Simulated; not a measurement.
A run: LiTaO3 with a change (pressure −2 GPa); r2SCAN, PAW, 500 eV (without spin-orbit coupling), earlier PAW set.

Input:

Input:
```yaml
crystal:
  lattice:
    - [2.5755356688, 1.4869862117, 4.6064031583]
    - [-2.5755356688, 1.4869862117, 4.6064031583]
    - [0, -2.9739724233, 4.6064031583]
  atoms:
    - { symbol: Li, position: [0.7051621089, 0.7051621089, 0.7051621089] }
    - { symbol: Li, position: [0.2051621089, 0.2051621089, 0.2051621089] }
    - { symbol: Ta, position: [0.9880217871, 0.9880217871, 0.9880217871] }
    - { symbol: Ta, position: [0.4880217871, 0.4880217871, 0.4880217871] }
    - { symbol: O, position: [0.6242072415, 0.8702184436, 0.2621004189] }
    - { symbol: O, position: [0.8702184436, 0.2621004189, 0.6242072415] }
    - { symbol: O, position: [0.2621004189, 0.6242072415, 0.8702184436] }
    - { symbol: O, position: [0.7621004189, 0.3702184436, 0.1242072415] }
    - { symbol: O, position: [0.3702184436, 0.1242072415, 0.7621004189] }
    - { symbol: O, position: [0.1242072415, 0.7621004189, 0.3702184436] }
basis: { ecutwfc: 500, ecutrho_ratio: 4, xc_grid: 4, fft_grid_basis: typed }
kpoints: { mp_grid: { grid: [8, 8, 8] } }
hamiltonian:
  xc: r2scan
  dispersion: none
  pseudopotentials: { paw: { folder: ./paw }, kind: paw }
scf: { occupations: { method: fermi_dirac, width: 0.05 } }
relax: { f_tol: 0.01, max_steps: 60, cell: { stress_tol: 0.02, p_target: -2.0 } }
output: { forces: true, stress: true }
checkpoint: { write: state.ck, write_every: 1000 }
```

Output (explanatory and most iteration lines left out):

```
Relaxation: its limit of steps is 60 (relax.max_steps)
Pseudopotential: Li, paw, valence charge 3
Pseudopotential: Ta, paw, valence charge 13
Pseudopotential: O, paw, valence charge 6
Crystal: 10 atoms, lattice volume = 105.849 Å³
Basis set: ecut = 500 eV, 2675 PW (Γ), exchange–correlation on 160×160×160 points (64 copies of the dense FFT grid, shifted against one another)
Bands: 44, of which v1, the nominal top of the filled ones, is band 34 counted from 1 (33 counted from 0)
Symmetry: 6 space group operations
Space group: R3c (ITA 161), of the structure as read, at distance tolerance 4.7e-5 Å
k-points: 65 of 512 (time reversal used)
Functional: x = r2scan, c = r2scan; τ floored in thin density (d = 2e-4 eV/Å³)
SCF iter   1: F=—  HF=-23725.757766 eV  |F-HF|=—  |Δ(HF+E_count)|=         —  Δρ=7.46e-2  dr2=5.01e0  dr2_τ=9.35e-1  ethr=3.10e-3  ⟨swp⟩=6.1  Hψ=11224  notcnv=0
SCF iter   2: F=—  HF=-23725.743941 eV  |F-HF|=—  |Δ(HF+E_count)|=   1.38e-2  Δρ=3.72e-2  dr2=7.84e-1  dr2_τ=2.05e-1  ethr=3.10e-3  ⟨swp⟩=2.0  Hψ=5356  notcnv=0  defer=236
SCF 1 converged in 8 iterations: F = -23726.058651 eV  dr2 = 8.31e-9
relax step   1: F+E_penalty+E_count = -23726.05865084 eV  Δ(F+E_penalty+E_count) = +0.000e0 eV  max|allowed force component| = 3.703e-3 eV/Å  Δτ_max = 0.0000 Å  P = -1.000 GPa  Ω = 105.849 Å³  (8 SCF iters, dr2 threshold 1.00e-7 eV, accepted)
[... steps on the carried basis left out ...]
relax step   6: F+E_penalty+E_count = -23726.05070060 eV  Δ(F+E_penalty+E_count) = -5.186e-4 eV  max|allowed force component| = 8.420e-3 eV/Å  Δτ_max = 0.0000 Å  P = -2.001 GPa  Ω = 106.699 Å³  stress off target by 8.37e-3 GPa  SCF on the basis re-selected at this cell (its energy is not comparable with the rows above)  (6 SCF iters)
SCF converged after 6 iterations
Free energy (F): -23726.050701 eV
Internal energy: -23726.050701 eV  (E = F + TS)
E sigma→0 (E₀):  -23726.050701 eV
Fermi energy:    9.261745 eV
--- Forces (eV/Å), atoms counted from 1 ---
  atom   1  Li    -0.00000000    -0.00000000    -0.00196211
  atom   2  Li     0.00000000    -0.00000000    -0.00196211
  atom   3  Ta     0.00000000    -0.00000000    -0.00841949
  atom   4  Ta     0.00000000    -0.00000000    -0.00841949
  atom   5  O     -0.00027677     0.00141191     0.00346067
  atom   6  O      0.00136114    -0.00046626     0.00346067
  atom   7  O     -0.00108437    -0.00094565     0.00346067
  atom   8  O     -0.00136114    -0.00046626     0.00346067
  atom   9  O      0.00027677     0.00141191     0.00346067
  atom  10  O      0.00108437    -0.00094565     0.00346067
--- Stress (GPa, compression-positive) ---
       -2.005724      -0.000000       0.000000
       -0.000000      -2.005724       0.000000
       -0.000000       0.000000      -1.991632
  P = ⅓ Tr σ = -2.0010 GPa (-20.010 kbar)
--- Relaxed structure (5 steps of the walk, 5 accepted, 1 SCFs on fresh bases) ---
  cell:  # Å, volume = 106.6986 Å³
    - [2.5834978065794165, 1.4915831540961306, 4.614789830141881]
    - [-2.5834978065794165, 1.4915831540961306, 4.614789830141881]
    - [-1.1776142363680504e-18, -2.98316630814217, 4.614789830158071]
  atoms:
    - { symbol: Li, position: [0.7052800725010274, 0.7052800725010274, 0.7052800725010274] }
    - { symbol: Li, position: [0.20528007250102756, 0.20528007250102756, 0.2052800725010276] }
    - { symbol: Ta, position: [0.9879842501207167, 0.9879842501207167, 0.9879842501207169] }
    - { symbol: Ta, position: [0.48798425012071683, 0.48798425012071683, 0.48798425012071683] }
    - { symbol: O, position: [0.6261044599757272, 0.8686032680423664, 0.2617379493601622] }
    - { symbol: O, position: [0.8686032680423662, 0.26173794936016204, 0.6261044599757271] }
    - { symbol: O, position: [0.26173794936016204, 0.6261044599757271, 0.8686032680423665] }
    - { symbol: O, position: [0.7617379493601621, 0.3686032680423664, 0.12610445997572717] }
    - { symbol: O, position: [0.36860326804236637, 0.12610445997572717, 0.761737949360162] }
    - { symbol: O, position: [0.12610445997572717, 0.761737949360162, 0.3686032680423665] }
```

Spin-orbit coupling, missing from the scalar runs, can matter with Ta. Load acts through the strain it causes; cell and atoms are relaxed under it. No phonon test of stability was made. The cell was made from LiTaO$_{3}$ (space group R3c, No. 161) by this change: pressure −2 GPa.
